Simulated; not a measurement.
## ScCuO2: energy against strain

ScCuO2 (P6_3/mmc, 12.531 Å³/atom and stress up to 0.01 GPa in the relaxed cell, c along z) under an equal strain ε in the (0001) plane with the normal axis free, as in a coherent film. PBEsol in a plane-wave DFT program (PAW, default set), 420 eV, 12×12×3 Γ-centred mesh, Fermi-Dirac smearing 0.05 eV; ions are relaxed, or left where forces stay under 0.02 eV/Å, within the symmetry of each cell.

Here s stands for strain and y for E less E0.

```
strain (%)  E less E0 (meV/atom)
----------  --------------------
-1.50                       4.15
-0.75                       1.02
0.00                        0.00
0.75                        1.01
1.50                        3.95
3.00                           ?
```

Problem. Fit y against s with a parabola, and predict the withheld value at s = 3.00.

Solution. Least squares gives y = 0.002 - 0.0547·s + 1.7994·s². Residuals (row less fit): 0.017, -0.035, -0.002, 0.037, -0.019; standard error 0.040 (degrees of freedom: 2). The quadratic coefficient over the volume, 1.7994 meV × 10⁴ × 0.1602 / 12.531 Å³, is the biaxial elastic modulus of this plane = 230 ± 2 GPa (± standard error of the fit, which holds the terms cut off). At the withheld row, y = 0.002 - 0.0547 × 3.00 + 1.7994 × 3.00² = 16.032 meV/atom. The calculation gives 15.24 meV/atom, 0.792 meV/atom below the prediction (5.2 % of the range of y in the table). The row lies outside the fitted rows, so this is an extrapolation. From the scatter of the fitted rows alone, a prediction at this place has a standard error of 0.165 meV/atom, so the miss is 4.8 times that.

A polynomial of degree 3 through the 8 other runs of the series gives 15.22 there, so most of the miss is curvature that the fit leaves out. The start is a measured cell from the literature; how it stands against other phases or cation orders wasn't checked. Rows are the converged runs of the series near zero and its far end, less any whose ions stayed unrelaxed beside relaxed ones; series whose fitted rows scatter by over a few per cent of the range, as at a crossing or softening among them, aren't shown in this form. Most that stay on the fit to the last digits aren't either.
